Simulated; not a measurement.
Starting geometry of a relaxation of a model of amorphous Ge28Se28Ga3, as a machine-learned potential (CHGNet) left it. It is a model cell: composition and starting density were chosen by hand, and all elements were melted together.

```
Ga3Ge28Se28
1.0
   11.45233     0.00000     0.00000
    0.00000    11.45233     0.00000
    0.00000     0.00000    11.45233
Ge Se Ga
28 28 3
Direct
  0.63067   0.87047   0.59050
  0.71078   0.63681   0.57038
  0.57845   0.47686   0.46497
  0.38820   0.37849   0.43673
  0.83011   0.40886   0.45607
  0.72391   0.29272   0.97519
  0.72716   0.98055   0.03620
  0.03573   0.87452   0.83259
  0.08737   0.07003   0.12123
  0.55868   0.58350   0.79892
  0.33073   0.22234   0.57911
  0.10811   0.27029   0.22569
  0.23425   0.78553   0.33497
  0.34655   0.00503   0.10406
  0.18930   0.08860   0.45219
  0.36533   0.39965   0.91160
  0.19855   0.49801   0.00766
  0.95318   0.81500   0.22391
  0.52974   0.14957   0.61295
  0.74368   0.07072   0.83234
  0.72327   0.59680   0.15738
  0.93344   0.69919   0.53964
  0.19979   0.70057   0.92017
  0.79498   0.68342   0.79475
  0.53392   0.67177   0.38149
  0.07024   0.47929   0.82472
  0.94295   0.56604   0.14938
  0.51377   0.85539   0.04140
  0.17176   0.85928   0.11475
  0.93765   0.34702   0.11184
  0.85966   0.48122   0.84669
  0.68705   0.27898   0.67843
  0.71776   0.75597   0.31453
  0.35722   0.30778   0.23320
  0.01975   0.09037   0.91314
  0.97533   0.54477   0.37610
  0.10523   0.32822   0.68348
  0.25156   0.54299   0.42852
  0.43394   0.66246   0.18792
  0.88571   0.78758   0.96771
  0.56162   0.45984   0.99184
  0.60958   0.14460   0.09858
  0.87997   0.01714   0.19763
  0.41609   0.75414   0.87421
  0.40486   0.45944   0.71403
  0.23635   0.00910   0.65195
  0.35246   0.19007   0.92220
  0.04200   0.86617   0.42858
  0.44320   0.77453   0.53894
  0.54840   0.99545   0.76421
  0.35068   0.97771   0.32959
  0.12447   0.66033   0.71248
  0.94427   0.22219   0.42162
  0.63025   0.05496   0.44516
  0.68673   0.40626   0.28539
  0.86277   0.97763   0.67231
  0.18351   0.16497   0.79520
  0.28489   0.50835   0.22139
  0.79629   0.14310   0.55106
```

The numbers are results of PBE-D3(BJ), scalar-relativistic without spin-orbit coupling, PAW (unnamed code default set, large-core Se) (plane waves to 420 eV), not measurements. Sampling: one k-point at (1/4, 1/4, 1/4); Fermi-Dirac width 0.05 eV; collinear spin, started from a total moment of 1 μB (the moments died out). One k-point is coarse where levels lie close to the Fermi energy, as here: forces can move by some tenths of an eV/Å on a denser mesh. The cell may change its volume and shape.

Neighbours within Ge-Ge 2.85 Å, Ge-Se 2.92 Å, Ge-Ga 2.90 Å, Se-Se 2.76 Å, Se-Ga 2.90 Å, Ga-Ga 2.93 Å count as bonded.

**Question.** What does the relaxation do?

**Answer.** The energy falls by 95 meV/atom in 55 steps, and the largest force component goes from 0.93 to 0.024 eV/Å. The calculation finished and met its thresholds. The volume changes by -0.6 %, to 1493.2 Å³ (the energy change holds a step of up to some meV/atom where a fresh plane-wave basis is taken at the new cell). Stress components of up to 0.0 GPa stay. Mean coordination at one set of cut-offs (metal atoms count anions alone where O, N, F or Cl are present): Ge 3.39 to 3.32, Se 2.54 to 2.75, Ga 4.00 to 4.00.

**Question.** Which 6 atoms move most, and how (Å, apart from the cell's own change and a common shift)?

**Answer.** 
```json
[
 {"atom": "Ge14", "dx": "1.00", "dy": "1.29", "dz": "-0.11"},
 {"atom": "Ge17", "dx": "-0.98", "dy": "0.96", "dz": "0.23"},
 {"atom": "Se51", "dx": "-0.74", "dy": "0.90", "dz": "0.69"},
 {"atom": "Ge27", "dx": "-0.46", "dy": "-0.77", "dz": "-0.96"},
 {"atom": "Ge15", "dx": "-0.90", "dy": "-0.35", "dz": "0.79"},
 {"atom": "Ge22", "dx": "0.41", "dy": "0.16", "dz": "1.14"}
]
```
